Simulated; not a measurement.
Start from InP in the zinc blende structure (space group F-43m, No. 216; a = 5.960 Å). Axes: x, y, z lie along the cube axes.

Level of theory: PBE, without spin-orbit coupling.

One change was made to it. Results:

```csv
quantity,base,after
"valley order (the lowest conduction-band minima on the path, energy above the VBM, named in the base's zone)",Γ 0.44 eV; L along ⟨111⟩ 1.38 eV; X along ⟨100⟩ 1.85 eV,Γ 0.33 eV; L along ⟨111⟩ 1.33 eV; X along ⟨100⟩ 1.88 eV
shortest interatomic distance,258.1 pm,259.8 pm
"hole mass (degenerate bands, along [100])","0.037, 0.46, 0.46 mₑ","0.028, 0.48, 0.48 mₑ"
mean gap deformation potential ΔEg/Δln V,–,-5.5 eV
```

Q: Name the change that was made.
(A) isotropic strain +0.69 %
(B) uniaxial strain ε_yy = +4.13 %
(C) strain tensor (xx, yy, zz, yz, xz, xy) = (+1.98, −1.28, −1.30, +1.11, +0.64, +0.30) %
(D) biaxial strain −1.22 %, plane normal [001]

A: A, isotropic strain +0.69 %. For comparison, the valley order in the other runs: uniaxial strain ε_yy = +4.13 % gives Γ 0.15 eV; L along [1-1-1] 1.20 eV; strain tensor (xx, yy, zz, yz, xz, xy) = (+1.98, −1.28, −1.30, +1.11, +0.64, +0.30) % gives Γ 0.34 eV; L along [11-1] 1.14 eV; L along [1-11] 1.20 eV; L along [1-1-1] 1.26 eV; biaxial strain −1.22 %, plane normal [001] gives Γ 0.46 eV; L along [111] 1.36 eV; X along [010] 1.75 eV; X along [001] 1.88 eV.

Masses are band curvatures over ±0.01 Å⁻¹ around the edge. Relaxations keep the symmetry of their start, so a distortion to a lower symmetry or another phase is not found. A zero or small gap at this level can be the functional's error rather than a property of the material.
